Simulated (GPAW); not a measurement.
Input and output of a self-consistent single point for AlN (F-43m, 2 atoms in the cell) (GPAW).

Computed with LDA (Perdew-Wang 92), GPAW PAW datasets LDA (gpaw-data 1.0.1) (plane waves; GPAW).

```
AlN
1.0
    0.00000     2.19382     2.19382
    2.19382     0.00000     2.19382
    2.19382     2.19382     0.00000
Al N
1 1
Direct
  0.00000   0.00000   0.00000
  0.75000   0.75000   0.75000
```

Reference input (self-consistent single point, DFT PBE, plane waves, GPAW PAW datasets PBE (gpaw-data 1.0.1)): mode = pw; ecut = 950 eV; xc = PBE; kpts = 9 9 9; mesh shift (steps) = 0 0 0; occupations.name = fermi-dirac; occupations.width = 0.05 eV; nbands = -8; convergence.density = 1e-05 e/electron; convergence.bands = -6; symmetry.symmorphic = false; symmetry.tolerance = 0.0005. This run's input differs from it in these lines:

```diff
@@ -13,3 +13,3 @@
 calc = GPAW(mode=PW(950),
-            xc='PBE',
+            xc='LDA',
             kpts=(9, 9, 9),
```

Its files differ too (potentials: GPAW PAW datasets LDA (gpaw-data 1.0.1)).

Log, with long lists cut:

```
     iter     time        total  log10-change:
                         energy   eigst   dens
iter:   1 --:--:--   -18.501442   +0.72
iter:   2 --:--:--   -17.962996   -0.58  -0.56
iter:   3 --:--:--   -16.457181   -1.06  -0.61
iter:   4 --:--:--   -16.408977   -2.12  -1.01
iter:   5 --:--:--   -16.392278   -2.40  -1.20
iter:   6 --:--:--   -16.392712   -3.85  -2.38
iter:   7 --:--:--   -16.392395c  -4.06  -2.20
iter:   8 --:--:--   -16.392052c  -4.29  -2.58
iter:   9 --:--:--   -16.392049c  -6.76  -3.43
iter:  10 --:--:--   -16.392047c  -7.34  -3.56
iter:  11 --:--:--   -16.392047c  -6.63  -3.77
iter:  12 --:--:--   -16.392047c  -7.53c -4.19
iter:  13 --:--:--   -16.392046c  -8.93c -4.31
iter:  14 --:--:--   -16.392046c  -8.41c -4.53
iter:  15 --:--:--   -16.392046c -10.31c -5.29c
Converged after 15 iterations.

Dipole moment: (1.136713, 1.136713, 1.136713) |e|*Ang

Energy contributions relative to reference atoms: (reference = -8049.295751)

Kinetic:        +16.761874
Potential:      -14.753617
External:        +0.000000
XC:             -18.507835
Entropy (-ST):   -0.000000
Local:           +0.107531
SIC:             +0.000000
--------------------------
Free energy:    -16.392046
Extrapolated:   -16.392046

Showing only first 2 kpts
 Kpt  Band  Eigenvalues  Occupancy
  0     2      5.56405    2.00000
  0     3      5.56405    2.00000
  0     4      9.71313    0.00000
  0     5     17.78978    0.00000

  1     2      5.31181    2.00000
  1     3      5.31181    2.00000
  1     4     10.70151    0.00000
  1     5     17.04718    0.00000

Fermi level: 6.59525

Gap: 3.413 eV
Transition (v -> c):
   [... lines left out ...]
Direct/indirect transitions are different
Direct gap: 4.149 eV
Transition at: (s=0, k=0, n=3, [0.00, 0.00, 0.00])
Energy (eV): -16.392046

Forces in eV/Ang:
  0 Al   -0.00000    0.00000    0.00000
  1 N     0.00000   -0.00000    0.00000

Stress tensor:
     0.030690    -0.000000    -0.000000
    -0.000000     0.030690    -0.000000
    -0.000000    -0.000000     0.030690
Stress (GPa, Voigt): [ 4.9171  4.9171  4.9171 -0.     -0.     -0.    ]
```

The run converged in 15 iterations. GPAW prints stress with tension positive. Against the reference run the gap on the mesh goes from 3.483 to 3.413 eV. The 9 × 9 × 9 mesh misses the X point, where zincblende AlN has its conduction-band minimum, so both values lie above the true gaps of their functionals at this cell.

At such cutoffs GPAW's stress carries a finite-basis (Pulay) error, which enters relaxed cells too; its log prints stress with tension positive.

The starting cell comes from a database of computed structures (which also holds hypothetical and non-ambient phases and stackings), without a prior relaxation at this level. Its lattice was rescaled by a random factor within 2.5 % of one.
